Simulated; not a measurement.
For brucite Ca(OH)2 (model structure), PBE-D4 (PAW) gives:

```
Property                         Result
------------------------------  -------
equilibrium lattice constant a  3.594 Å
lattice parameter c             4.832 Å
```

Problem. What does HSE06 (plane waves, PAW) give for the same quantities?

Solution. 
- lattice constant a: 3.599 Å (grows by 0.1 %)
- lattice parameter c: 4.987 Å (rises by 3.2 %)

Changes are worked out from the printed values.

Unless a cell is named, each level is at its own relaxed cell (PBE-D4 10.81, HSE06 11.19 Å³/atom).

The program's density-functional and Hartree–Fock values are scalar-relativistic unless marked +SOC, with PAW data made under PBE.

A model structure was made by putting elements into a prototype or built by hand; here it ended with the formula and space group of a phase in our tables.
